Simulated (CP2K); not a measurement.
Input and output of a self-consistent single point for CrN2 (P1, 6 atoms in the cell) (CP2K).

Method: LDA (Pade form), GPW, DZVP-MOLOPT-SR-GTH basis, GTH-PADE potentials (GTH_POTENTIALS) run with CP2K.

```
CELL_PARAMETERS angstrom
      5.64134     0.00000     0.00000
      2.82067     4.88554     0.00000
      2.82067     1.62851     4.60614
ATOMIC_POSITIONS crystal
  Cr 0.73144 0.76077 0.75927
  Cr 0.48937 0.49454 0.50243
  N  0.63901 0.63488 0.08916
  N  0.62555 0.14084 0.62232
  N  0.61662 0.59808 0.63870
  N  0.14800 0.62089 0.63812
```

Reference input (self-consistent single point, DFT LDA (Pade form), GPW, DZVP-MOLOPT-SR-GTH basis, GTH-PADE potentials (GTH_POTENTIALS)): CUTOFF = 600 Ry; REL_CUTOFF = 60 Ry; SMEAR/METHOD = FERMI_DIRAC; ELECTRONIC_TEMPERATURE = 1160.45 K; KPOINTS/SCHEME = MONKHORST-PACK 5 5 5; XC_FUNCTIONAL = PADE; Cr/BASIS_SET = DZVP-MOLOPT-SR-GTH; Cr/POTENTIAL = GTH-PADE-q14; N/BASIS_SET = DZVP-MOLOPT-SR-GTH; N/POTENTIAL = GTH-PADE-q5; METHOD = GPW; EPS_DEFAULT = 1e-11. This run's input differs from it in these lines:

```diff
@@ -39,3 +39,3 @@
     &KPOINTS
-      SCHEME MONKHORST-PACK 5 5 5
+      SCHEME MONKHORST-PACK 4 4 4
     &END KPOINTS
```

Output, abridged:

```
 SCF WAVEFUNCTION OPTIMIZATION

  Step     Update method      Time    Convergence         Total energy    Change
     1 NoMix/Diag. 0.30E+00      -     0.80276842      -213.4732723813 -2.13E+02
     2 Broy./Diag. 0.30E+00      -     1.34863969      -220.2634152360 -6.79E+00
     3 Broy./Diag. 0.30E+00      -     1.06830359      -196.7424377178  2.35E+01
     4 Broy./Diag. 0.30E+00      -     0.26631524      -217.8575872235 -2.11E+01
     5 Broy./Diag. 0.30E+00      -     0.07825106      -214.5642747521  3.29E+00
     6 Broy./Diag. 0.30E+00      -     0.04154412      -213.4298371703  1.13E+00
   [... 8 lines left out ...]
    15 Broy./Diag. 0.30E+00      -     0.00005135      -213.3666614363 -2.83E-03
    16 Broy./Diag. 0.30E+00      -     0.00002156      -213.3672692274 -6.08E-04
    17 Broy./Diag. 0.30E+00      -     0.00000950      -213.3669766143  2.93E-04
    18 Broy./Diag. 0.30E+00      -     0.00000025      -213.3670860772 -1.09E-04
  *** SCF run converged in    18 steps ***

  Overlap energy of the core charge distribution:               0.00000002781561
  Self energy of the core charge distribution:               -396.41815222782577
  Core Hamiltonian energy:                                    108.32704763632030
  Hartree energy:                                             104.06418134247038
  Exchange-correlation energy:                                -29.33985608649082
  Electronic entropic energy:                                  -0.00030676937156
  Fermi energy:                                                 0.00844714012653

  Total energy:                                              -213.36708607721022
  Total energy (extrapolated to T->0):                       -213.36693269252444

   [... lines left out ...]

 STRESS| Analytical stress tensor [bar]
 STRESS|                        x                   y                   z
 STRESS|      x       -5.15466227802E+04  -2.41312950013E+04  -1.59284671323E+04
 STRESS|      y       -2.41312950013E+04   5.30863033069E+03  -1.94945940470E+04
 STRESS|      z       -1.59284671323E+04  -1.94945940470E+04   4.36541686738E+04
 STRESS| 1/3 Trace                                            -8.61274591913E+02
```

The run converged in 18 iterations. Against the reference run the free energy goes down by 3.3 meV/atom, the pressure hardly changes (-0.05 to -0.09 GPa), the largest force goes from 5.387 to 5.413 eV/Å and the gap on the mesh goes from 0.505 to 0.792 eV.

The starting cell comes from a database of computed structures (which also holds hypothetical and non-ambient phases and stackings), without a prior relaxation at this level. Its atoms were displaced at random from the sites of space group no. 227. Values carry the incompleteness of an atom-centred basis. Forces in this geometry exceed 1 eV/Å. Another mesh or the band path of this cell gives a smaller gap, so this value is not converged in the mesh.

Cost on one core of a shared machine: roughly 50 s.
